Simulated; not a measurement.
Base system: MgSe in the rock salt structure (space group Fm-3m, No. 225; a = 5.450 Å). Axes: x, y, z lie along the cube axes.

Structures relaxed with PBEsol (PAW, without spin-orbit coupling).

Base:

Simulated powder pattern, Cu Kα1, λ = 1.54056 Å (kinematic, ideal powder, no thermal factors, no anomalous dispersion; the 10 strongest lines at most, above 2 %, up to 2θ = 90°):

| 2θ (°) | I/Imax (%) | hkl |
|---|---|---|
| 28.34 | 51 | (111) |
| 32.84 | 100 | (200) |
| 47.13 | 71 | (220) |
| 55.91 | 23 | (311) |
| 58.63 | 24 | (222) |
| 68.86 | 11 | (400) |
| 76.07 | 9.5 | (331) |
| 78.41 | 31 | (420) |
| 87.65 | 23 | (422) |

After one change:

Simulated powder pattern, Cu Kα1, λ = 1.54056 Å (kinematic, ideal powder, no thermal factors, no anomalous dispersion; the 10 strongest lines at most, above 2 %, up to 2θ = 90°):

```json
[
 {"2θ (°)": "28.18", "I/Imax (%)": "26"},
 {"2θ (°)": "28.51", "I/Imax (%)": "25"},
 {"2θ (°)": "32.84", "I/Imax (%)": "100"},
 {"2θ (°)": "46.70", "I/Imax (%)": "12"},
 {"2θ (°)": "47.13", "I/Imax (%)": "48"},
 {"2θ (°)": "47.56", "I/Imax (%)": "12"},
 {"2θ (°)": "58.27", "I/Imax (%)": "12"},
 {"2θ (°)": "59.01", "I/Imax (%)": "12"},
 {"2θ (°)": "68.86", "I/Imax (%)": "11"},
 {"2θ (°)": "78.42", "I/Imax (%)": "20"}
]
```

Problem. What was done to the base?
(A) tensor shear ε_xy = +1.43 %
(B) tensor shear ε_xy = +0.29 %
(C) tensor shear ε_xy = +0.86 %
(D) tensor shear ε_xy = +1.14 %

Solution. C, tensor shear ε_xy = +0.86 %. Its volume per atom is 20.23 Å³ against 20.23 Å³, and its space group is Immm (No. 71).

The cells carry an imposed strain or load. Whether these cells are dynamically stable was not tested.
